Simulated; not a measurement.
# Response to strain and stress in hypothetical fluorite ZnBr2

Consider ZnBr₂ in the fluorite structure (space group Fm-3m, No. 225; a = 6.691 Å; a hypothetical phase, not in the database extracts checked). Axes: x, y, z lie along the cube axes.

Strains are applied to the cell and any free atomic positions relax; under stress the whole cell relaxes.

Computed with r2SCAN, no SOC.

Candidates:
(a) uniaxial stress, 2 GPa compression along z
(b) isotropic strain +3.13 %
(c) isotropic strain +0.41 %

Notes on the quantities. energy relative to the base: free energy F.

Problem. Order them by energy relative to the base, highest first.

Solution. (b) isotropic strain +3.13 % (+29 meV/atom), (a) uniaxial stress, 2 GPa compression along z (+2.1 meV/atom), (c) isotropic strain +0.41 % (+0.6 meV/atom)

A case with no gap was solved on a k-mesh chosen for an insulator, which is coarse for it. Stability under load was not tested beyond the relaxation. The final runs are not spin-polarised.
